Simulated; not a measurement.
Pulling apart fcc Au on a (210) plane

A periodic column of 13 atoms of fcc Au on a (210) plane, 12.1 Å high with a cross-section of 19.32 Å², is opened rigidly by δ between two planes (Au and Au) that lie 0.93 Å apart in the crystal; no atom relaxes. E is the energy per area over the closed crystal. It reaches 2.04 J/m² at δ = 3.5 Å and 2.062 J/m² at 7 Å, which is taken as W, the work of separation into unrelaxed faces. Rose's binding relation, made for metals, has E = W·[1 - (1 + t)·exp(-t)] with t = δ/λ, so each row gives a t, and t should be a line through zero in δ. At large t a small error in W moves t much: 1 % in W is about 0.05 at t = 3. Computed with PBE (plane waves to 420 eV, PAW). All rows share a 11×9×4 k mesh and Fermi-Dirac smearing of 0.1 eV (energies taken to zero smearing), without spin polarisation or spin-orbit coupling.

```
δ (Å)     t  E (J/m²)
-----  ----  --------
0.30   0.52     0.200
0.45   0.77     0.375
0.60   1.03     0.564
0.80   1.36     0.814
1.00   1.70     1.045
1.70      ?         ?
```

Fit t of the 5 rows that show it with a straight line. With u = δ - 0.63, the rows have u = -0.33000, -0.18000, -0.03000, 0.17000, 0.37000. Means: u 0, t 1.076. About the means, the sum of products is 0.51910 and the sum of squares of u is 0.30800; the slope is their ratio. Least squares gives t = 1.076 + 1.685·u. Residuals (row less fit): 0.000, -0.003, 0.005, -0.002, 0.001; standard error 0.003 (degrees of freedom: 3). The slope gives λ = 0.59 Å, and the line's value at δ = 0 is 0.01, where the relation has zero. The relation's largest opening stress is W/(e·λ) = 2.062/(2.718 × 0.59) × 10 = 13 GPa; the steepest step between computed openings has 13 GPa.

### Question
Predict the withheld t at δ = 1.70 from the fit, and compare with the calculation.

### Answer
u = 1.07000, so t = 1.076 + 1.685 × 1.07000 = 2.879. The calculation gives 2.95, 0.071 above the prediction (2.9 % of the range of t in the table). The row lies outside the fitted rows, so this is an extrapolation.

 Openings of 0.15, 1.3, 2.2 and 2.8 Å were run too and aren't shown. Only series are tabulated where E rises all the way to W of 0.6 J/m² or more and the shown t lie near a line through zero, so the table doesn't show how often the relation holds.

In energy, the predicted t means E = 2.062 × [1 - (1 + 2.88)·exp(-2.88)] = 1.61 J/m², against 1.64 J/m² from the run.

Each row is one calculation, so residuals can be the form's limits or numerical noise.
